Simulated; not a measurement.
Ba_Hf+V_O in monoclinic HfO2 (start: the Hf site; O(1,3-fold) 2.05 Å away; 96-site cell, 2×2×2 shifted sampling). Computed with PBE, PAW (plane waves to 420 eV). Total energies of the localised charge states, counted from that of charge +2, and their image corrections (point charge with alignment); the host's valence-band maximum lies at 13.691 eV on the cells' energy zero and its gap is 4.04 eV.

```
charge         moment (μB)  E − E(first) (eV)  correction (eV)
------  ------------------  -----------------  ---------------
+2      not spin-polarised              0.000            0.142
+1                     1.0             13.981           -0.022
0       not spin-polarised             27.799            0.000
```

### Question
Derive the transition levels above the valence-band maximum and say which of them are thermodynamic.

### Answer
A level is the Fermi energy at which two charges have equal formation energy: ε(q/q′) = [E(q′) + corr(q′) − E(q) − corr(q)] / (q − q′) − E_VBM.
ε(+2/+1) = [(13.981 + -0.022) − (0.000 + 0.142)] / 1 − 13.691 = 0.13 eV
ε(+1/0) = [(27.799 + 0.000) − (13.981 + -0.022)] / 1 − 13.691 = 0.15 eV
Taken at face value, both are thermodynamic, since (+2/+1) at 0.13 eV lies below (+1/0) at 0.15 eV. But the levels hold only to tenths of an eV in this cell, and they lie closer together than that: whether +1 is ever the stable charge, or +2 gives way directly to 0, isn't settled. Nor is it certain that they lie inside the gap rather than at the valence-band edge. Only the charges listed were compared. The geometries come from one start. Flagged in the runs: a doubtful potential alignment, a host whose relaxation on this sampling wasn't shown to rest, a strain field that reaches the edge of the cell.
